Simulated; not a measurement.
Cubic perovskite BaLiF₃, treated with PBEsol+SOC (PAW).

Settings: plane-wave cutoff 520 eV, 8×8×8 k mesh, Fermi–Dirac smearing 0.01 eV, PAW data made under PBE.

Cell (relaxed at this level):

```cif
data_BaF3Li
_chemical_formula_sum 'Ba1 Li1 F3'
_space_group_name_H-M_alt 'Pm-3m'
_space_group_IT_number 221
_space_group_name_Hall '-P 4 2 3'
_cell_length_a 3.95854
_cell_length_b 3.95854
_cell_length_c 3.95854
_cell_angle_alpha 90.000
_cell_angle_beta 90.000
_cell_angle_gamma 90.000
loop_
_atom_site_label
_atom_site_type_symbol
_atom_site_symmetry_multiplicity
_atom_site_Wyckoff_symbol
_atom_site_fract_x
_atom_site_fract_y
_atom_site_fract_z
_atom_site_occupancy
Ba1 Ba 1 a 0.00000 0.00000 0.00000 1
Li1 Li 1 b 0.50000 0.50000 0.50000 1
F1 F 3 c 0.00000 0.50000 0.50000 1
```

Q: Give the computed bulk modulus, band gap and pressure derivative B′ of the bulk modulus.

A: 
bulk modulus: 78.2 GPa
band gap: 6.57 eV (direct)
pressure derivative B′ of the bulk modulus: 4.8

Note: the relaxation could not lower the start's symmetry, so the cell can be a saddle point above a distorted one.

Static lattice: no zero-point or thermal effects.

Cost on a shared machine: around 5 core-minutes (rough).
